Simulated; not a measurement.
Start of a relaxation of Ti 2H (hh) (in a parent form that need not be the stable one):

```xyz
2
Lattice="2.9062 0.0000 0.0000 -1.4531 2.5169 0.0000 0.0000 0.0000 4.7458" Properties=species:S:1:pos:R:3 pbc="T T T"
Ti     0.0000     0.0000     0.0000
Ti     0.0000     1.6779     2.3729
```

These are PBE (plane waves to 420 eV, PAW) values and carry that method's errors. Spin–orbit coupling is left out; the runs are not spin-polarised. Its k-point mesh 21×21×11, Fermi–Dirac width 0.05 eV.

Held fixed: nothing of the cell; free forces relaxed under 0.01 eV/Å.

What does it relax into, and how much energy is released?

The energy falls by 0.008 eV, and the end has space group P6_3/mmc, which the start had and the run cannot lower.

```xyz
2
Lattice="2.9388 0.0000 0.0000 -1.4694 2.5451 0.0000 0.0000 0.0000 4.6511" Properties=species:S:1:pos:R:3 pbc="T T T"
Ti     0.0000     0.0000     0.0000
Ti     0.0000     1.6967     2.3256
```
